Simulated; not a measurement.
Rh, response to strain

Start from Rh in the fcc (Cu type) structure (space group Fm-3m, No. 225; a = 3.755 Å; relaxed with 0.1 eV smearing). Axes: x, y, z lie along the cube axes.

Strains are applied to the cell and any free atomic positions relax.

Computed with LDA, no SOC.

Candidates:
(a) uniaxial strain ε_zz = +1.50 %
(b) uniaxial strain ε_zz = +3.00 %
(c) uniaxial strain ε_zz = +0.50 %

Notes on the quantities. energy relative to the base: free energy F.

Question: Order them by energy relative to the base, highest first.

Answer: (b) uniaxial strain ε_zz = +3.00 % (+17 meV/atom), (a) uniaxial strain ε_zz = +1.50 % (+4.5 meV/atom), (c) uniaxial strain ε_zz = +0.50 % (+0.5 meV/atom)

Whether these cells are dynamically stable was not tested. All final runs are without spin polarisation. Rh lies near a magnetic instability that expansion can trigger; it was not tested.
